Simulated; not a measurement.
Base system: Si$_{3}$N$_{4}$ (space group I-43d, No. 220; a = 6.4548 Å; a hypothetical cubic polymorph with fourfold-coordinated Si, not the known α, β or spinel-type γ phase). Axes: x, y, z lie along the cube axes.

Level of theory: PBEsol, PAW, 420 eV (no spin-orbit coupling).

Modification: the cell is stretched by 2.11 % along y with no lateral relaxation; the atoms relax in the strained cell.

Problem. Predict the stress tensor and what it implies for the stiffness.

Solution. Stress of the strained cell less that of the base (GPa, compression positive):
```
  -4.08    0.00    0.00
   0.00   -7.74    0.00
   0.00    0.00   -4.08
```

Then −Δσ_ii/ε with ε = 0.0211 gives secant stiffness values (nonlinear terms included at this strain): C22 ≈ 367 GPa, C12 ≈ 193 GPa and C23 ≈ 193 GPa.

As a check, the harmonic strain energy −½ V₀ Δσ:ε is 4.9 meV/atom; the computed energy rise is 4.9 meV/atom.

Stability against distortions was not tested.
